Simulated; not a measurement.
Functionals compared on O on the 1x1 (100) surface of rock-salt LiF (cut with top plane F + Li), one in a 2x2 cell, started at the site 'top F', in the program (plane waves, PAW). The structure was relaxed with PBE; the other rows are single points on it, each with its references at the same level. Cutoff 420 eV (500 eV for r2SCAN). The points keep PBE's geometry, so the relaxation of a polaron and the settling of charge on one site are left out. HSE06 used the coarser mesh 3x3x1.

Model: 33-atom slab, 6.1 Å thick at the start under the adsorbate (thin: gaps and levels are the slab's own), 4x4x1 mesh, Fermi-Dirac 0.01 eV, dipole correction, 16 atoms held, the rest relaxed; held to the start's symmetry, so lower structures may exist; spin-polarised, no spin-orbit, no U, no dispersion correction. The starting moment vanished, so all rows describe O with paired spins (a singlet) bound to F; a triplet O, the free atom's ground state, is not compared here and may lie lower. These notes are the PBE run's. r2SCAN: The program's check for a lower electronic state was not made. HSE06: The program's check for a lower electronic state was not made. Adsorption energies are against ½ O2(g). A negative adsorption energy means that the adsorbate is more stable on the surface than in its reference.

A dash marks a value that is undefined for that row or was read on another mesh.

| functional | adsorption energy (eV) | gap of the slab on its k-mesh (eV) | highest filled level below the top vacuum level (eV) | magnetic moment of the cell (μB) |
|---|---|---|---|---|
| PBE | 3.11 | 2.84 | 6.70 | 0.00 |
| RPBE | 3.15 | 2.91 | 6.58 | 0.00 |
| r2SCAN | ___ | ___ | ___ | 0.00 |
| HSE06 | 3.26 | – | – | 0.00 |

Q: What belongs in the gaps?

A: 
- r2SCAN, adsorption energy (eV): 3.19
- r2SCAN, gap of the slab on its k-mesh (eV): 3.66
- r2SCAN, highest filled level below the top vacuum level (eV): 7.10

The program is a quantum-chemistry and plane-wave code.
